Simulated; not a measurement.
## Ligand and proton exchange on Al2O3 surfaces

Thin periodic slabs, each step in the surface cell of its own model. Computed with PBE-D3(BJ) (plane waves to 420 eV, PAW). Electronic energies at 0 K: ends relaxed, saddle points by climbing-image NEB or a search from the band's top, no zero-point energy. Cells are small and meshes coarse, so shifts of a tenth of an eV or more with better settings are possible. Spin is allowed only where an open shell was expected (on metallic slabs mostly not); no spin-orbit coupling or Hubbard U; saddle order mostly unchecked; each end was relaxed from one prepared geometry.

```tsv
step	reaction energy (eV)	barrier (eV)
alpha-Al2O3(0001), fully hydroxylated: H2O attacks the fragment of SiH4 (twice exchanged) and H2 forms, starting from the surface left by an earlier step (the surface fragment of SiH4 exchanges a second ligand with a neighbouring O-H group), after H2 has left	-0.82	1.12
alpha-Al2O3(0001), fully hydroxylated: H2O attacks the fragment of SiH4 (once exchanged) and H2 forms, starting from the surface left by an earlier step (SiH4 exchanges a ligand with a surface O-H group and H2 forms), after H2 has left	-0.73	1.81
alpha-Al2O3(0001), fully hydroxylated: the surface fragment of TMI exchanges a second ligand with a neighbouring O-H group, starting from the surface left by an earlier step (TMI exchanges a ligand with a surface O-H group and alkane forms), after CH4 has left	0.29	1.55
alpha-Al2O3(0001), fully hydroxylated: H2O attacks the fragment of NbCl5 (once exchanged) and HCl forms, starting from the surface left by an earlier step (NbCl5 exchanges a ligand with a surface O-H group and HCl forms), after HCl has left	-0.09	0.72
alpha-Al2O3(0001), fully hydroxylated: H2O attacks the fragment of TaF5 (twice exchanged) and HF forms, starting from the surface left by an earlier step (the surface fragment of TaF5 exchanges a second ligand with a neighbouring O-H group), after HF has left	0.15	?
```

Task: Fit a straight line of barrier against reaction energy to the complete rows, predict the missing barrier, and say how far such a line can be trusted here.

Result: Means: reaction energy -0.337, barrier 1.300 eV. Sum of products of deviations -0.100, sum of squared deviations of the reaction energy 0.842, so slope = -0.12 and intercept = 1.26 eV; the rows scatter about the line by 0.41 eV (root mean square). Prediction: -0.12 x (0.15) + 1.26 = 1.24 eV. The computed barrier is 0.58 eV, a miss of 0.66 eV, more than the scatter of the fit. The scatter is nearly as large as the spread of the barriers (0.42 eV), so the reaction energy explains little in this set.

Here TMI is trimethylindium; NbCl5 is the monomer; TaF5 is the monomer.
